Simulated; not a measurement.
Surface energy of the (321) surface of bcc Na in its 1x1 cell, outermost plane spacing 1.12 Å in the ideal cut, worked from total energies, which count from the potentials' own zero.

These are RPBE, at the PBE geometry (plane waves to 420 eV, PAW) values and carry that method's errors.

Model: 10-atom slab, 10.1 Å thick at the start (thin: gaps and levels are the slab's own), 10x4x1 mesh, Fermi-Dirac 0.1 eV, dipole correction, single point; on the structure that PBE left under its start's symmetry; no spin, no spin-orbit, no U.

```csv
quantity,value
"slab, Na10",-14890.1528 eV
"bulk cell, Na, on the slab's in-plane mesh",-1489.1013 eV
area of one face,33.001 Å²
```

What surface energy follows, as the mean over the slab's two faces?

the slab holds N = 10 bulk cells, so E(slab) − N·E(bulk) = 0.860 eV. Divided by 2A = 66.00 Å² this is 13.0 meV/Å², and with 1 eV/Å² = 16.02 J/m², γ = 0.21 J/m².
